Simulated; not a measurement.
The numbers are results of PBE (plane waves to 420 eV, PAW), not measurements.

Host crystal: rock-salt TiN, a metal or without a clear band gap (PBE).

Planar average of the electrostatic potential across the slab, in eV from the Fermi level, for La on the 1x1 (111) surface of rock-salt TiN (cut with top plane N), one in a 3x3 cell, started at the site 'hollow Ti':

(z (Å), V (eV)): (5.59, 6.67); (5.89, 6.67); (6.18, 6.67); (6.48, 6.67); (6.77, 6.67); (7.07, 6.67); (7.36, 6.66); (7.66, 6.65); (7.95, 6.61); (8.24, 6.52); (8.54, 6.26); (8.83, 5.53); (9.13, 3.45); (9.42, -2.45); (9.72, -9.45); (10.01, -13.90); (10.31, -13.75); (10.60, -12.42); (10.89, -10.62); (11.19, -6.73); (11.48, -3.43); (11.78, -5.78); (12.07, -8.97); (12.37, -9.59); (12.66, -9.98); (12.96, -11.95); (13.25, -13.17); (13.54, -11.72); (13.84, -8.95); (14.13, -8.54); (14.43, -9.23); (14.72, -7.33); (15.02, -5.35); (15.31, -8.00); (15.61, -11.45); (15.90, -12.67); (16.19, -12.75); (16.49, -12.73); (16.78, -9.82); (17.08, -4.33); (17.37, 1.07); (17.67, 2.43); (17.96, 2.05); (18.26, 1.65); (18.55, 1.31); (18.84, 1.32); (19.14, 1.84); (19.43, 2.28); (19.73, 2.45); (20.02, 2.51); (20.32, 2.53); (20.61, 2.54); (20.91, 2.55); (21.20, 2.55); (21.49, 2.55); (21.79, 2.55); (22.08, 2.55); (22.38, 2.55); (22.67, 2.55)

Slab: 64 atoms, 6.9 Å thick at the start under the adsorbate (thin: gaps and levels are the slab's own); k 4x4x1, smearing 0.1 eV, dipole-corrected; 27 atoms held, the rest relaxed; held to the start's symmetry, so lower structures may exist; no spin, no spin-orbit, no U, no dispersion correction. At the end it is bonded to 3 N + 6 Ti. In PBE it is, or lies within 0.03 eV of, the lowest of the starts that converged.

Question: The surface cell has an area of 70.29 Å². What dipole along the normal does the step between the two vacuum levels imply?

Answer: the top vacuum level lies 4.12 eV below the bottom one; p = −ε₀ A ΔV (ε₀ = 0.005526 e/(V·Å)) gives 1.60 e·Å a cell.
